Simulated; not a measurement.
# (Zn,Cd)Se: Cd$_{3}$Zn$_{5}$Se$_{8}$

A 32-atom cell of (Zn,Cd)Se started in the zinc blende structure, site fractions Zn 0.625, Cd 0.375, short-range order -0.24 in the first shell of the mixed sites (0 is random, a negative value favours unlike neighbours), space group C222 at the end, an ordered arrangement that its symmetry holds.

The mixing enthalpy is taken against the end members in the zinc blende type (which need not be the stable form of CdSe), relaxed in the same cell and mesh.

All values below come from PBE (plane waves to 420 eV, PAW). Scalar-relativistic, without spin–orbit coupling; PBE gaps are too small against experiment. Its k-point mesh 3×3×3, Fermi–Dirac width 0.01 eV.

The volume per atom is 25.73 Å³. The Se–Zn bonds is 2.501 Å on average, from 2.487 to 2.516 (40) and the Cd–Se bonds comes out as 2.657 Å on average, from 2.654 to 2.661 (24). The mixing enthalpy per site of the mixed sublattice comes out as 27 meV and the departure of the mean lattice parameter from Vegard's line is under 0.15 %, inside the noise of the relaxations. The PBE gap over the mesh and listed points off it comes out as 0.80 eV and the gap bowing from this cell (PBE) is 0.5 eV.

```
CELL_PARAMETERS angstrom
     -5.89284     5.89166     5.92910
      5.89284    -5.89166     5.92910
      5.89284     5.89166    -5.92910
ATOMIC_POSITIONS crystal
  Cd 0.00000 0.25000 0.75000
  Zn 0.00000 0.49936 0.49936
  Cd 0.00000 0.75000 0.25000
  Cd 0.25374 0.00000 0.75374
  Zn 0.00000 0.99936 0.99936
  Zn 0.25544 0.25544 0.50000
  Cd 0.25374 0.50000 0.25374
  Zn 0.50000 0.75000 0.75000
  Zn 0.25544 0.75544 0.00000
  Zn 0.50000 0.00064 0.50064
  Zn 0.50000 0.25000 0.25000
  Cd 0.74626 0.50000 0.74626
  Zn 0.50000 0.50064 0.00064
  Zn 0.74456 0.74456 0.50000
  Cd 0.74626 0.00000 0.24626
  Zn 0.74456 0.24456 0.00000
  Se 0.26243 0.51488 0.00245
  Se 0.25088 0.73752 0.74778
  Se 0.26243 0.01488 0.50245
  Se 0.51026 0.26248 0.01336
  Se 0.25088 0.23752 0.24778
  Se 0.48974 0.50310 0.75222
  Se 0.51026 0.76248 0.51336
  Se 0.74912 0.99690 0.98664
  Se 0.48974 0.00310 0.25222
  Se 0.73757 0.24002 0.75245
  Se 0.74912 0.49690 0.48664
  Se 0.01242 0.75998 0.99755
  Se 0.73757 0.74002 0.25245
  Se 0.98758 0.98512 0.74755
  Se 0.01242 0.25998 0.49755
  Se 0.98758 0.48512 0.24755
```
